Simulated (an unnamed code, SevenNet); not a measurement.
Antifluorite Na₂Te: properties by level of theory

Reference values: formation enthalpy -1.156 ± 0.09 eV/atom (measured, 298 K, copied from a table, unchecked, not corrected to a static lattice; as tabulated in Wang et al. (2021), doi:10.1038/s41598-021-94550-5).

```json
[
 {"level (code)": "SevenNet-0", "lattice constant a (Å)": "___", "formation enthalpy (eV/atom)": "-0.953"},
 {"level (code)": "LDA (unnamed code)", "lattice constant a (Å)": "___", "formation enthalpy (eV/atom)": "___"},
 {"level (code)": "r²SCAN (unnamed code)", "lattice constant a (Å)": "7.279", "formation enthalpy (eV/atom)": "___"}
]
```

Q: Some entries are withheld; supply them.

A: 
- SevenNet-0, lattice constant a (Å): 7.350
- LDA (unnamed code), lattice constant a (Å): 7.112
- LDA (unnamed code), formation enthalpy (eV/atom): -0.928
- r²SCAN (unnamed code), formation enthalpy (eV/atom): -1.128

Machine-learned potentials (SevenNet-0) are trained on DFT data: a solid inside that data is no test of them.

Caveats: an element that serves as reference has a cell well above its measured volume (r²SCAN). The unnamed code's density-functional and Hartree–Fock values are scalar-relativistic unless marked +SOC, with PAW data made under PBE.

Computed values are for the static lattice.
